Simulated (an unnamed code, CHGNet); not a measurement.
For SiS2 (I-42d, No. 122; start mp-7583; another space group than a measured phase of this formula), the machine-learned potential CHGNet-r²SCAN (trained on r²SCAN data) gives:

```
Item                           Result
---------------------  --------------
lattice constant a            5.536 Å
c axis length                 8.879 Å
enthalpy of formation  -0.742 eV/atom
```

Problem. What does LDA in the unnamed code (plane waves, PAW) give for the same quantities?

Solution. 
- lattice constant a: 5.373 Å (drops by 2.9 %)
- lattice parameter c: 8.614 Å (decreases by 3.0 %)
- formation enthalpy: -0.667 eV/atom (moves by +0.075 eV/atom)

Changes are worked out from the printed values.

Unless a cell is named, each level is at its own relaxed cell (CHGNet-r²SCAN 22.67, LDA 20.72 Å³/atom).

Caveats: the relaxation could not lower the start's symmetry, so the cell can be a saddle point above a distorted one (CHGNet-r²SCAN, LDA). The unnamed code's density-functional and Hartree–Fock values are scalar-relativistic unless marked +SOC, with PAW data made under PBE.

A start named mp-… is a Materials Project structure, which can be a computed phase never made.

The unnamed code is an electronic-structure program.
